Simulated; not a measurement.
LiCrO2: magnetic orders

Take LiCrO$_{2}$ (space group R-3m, No. 166; a = 2.9266 Å, c = 14.2606 Å (hexagonal axes); ferromagnetic) as the base.

Each order is relaxed in cell and atoms; arrows give the starting signs on the magnetic atoms.

Calculations: plane-wave PAW DFT at the PBEsol+U (U_eff on d states: Cr 3.70 eV) level (unnamed code 420 eV), without spin-orbit coupling.

Notes on the quantities. energy relative to the base: σ→0; for the non-magnetic case to 0.01 eV only, as its mesh differs; gap character: in this cell's own zone, which can be folded.

```tsv
case	energy relative to the base	largest site moment	gap character
base	0 meV/atom	2.48 μB	indirect
↑↓ start, q = (1/2, 1/2, 1/2), 8 atoms	0 meV/atom	2.48 μB	indirect, k = (0.385, -0.462, -0.462) in the run's primitive reciprocal basis → k = (0.385, 0.385, -0.385) in the run's primitive reciprocal basis
↑↓ start, q = (0, 1/2, 1/2), 8 atoms	-7 meV/atom	2.43 μB	direct at A
non-magnetic	…	–	–
↑↓ start, q = (0, 0, 1/2), 8 atoms	-7 meV/atom	2.43 μB	direct at M₂
```

Task: Some entries are withheld; estimate them.

Result: 
- non-magnetic, energy relative to the base: +0.66 eV/atom

The magnetic state is the one reached from the starting moments; the real material's order can differ, and small cells can't hold many antiferromagnetic ones. Stability against distortions was not tested. Spin-polarised in the final run: ↑↓ start, q = (1/2, 1/2, 1/2), 8 atoms, base, ↑↓ start, q = (0, 1/2, 1/2), 8 atoms and ↑↓ start, q = (0, 0, 1/2), 8 atoms; the other runs are not. The U values are a database's picks, fitted on other projectors than the ortho-atomic ones used here. Labels are those of the standard path for the cell's own space group.
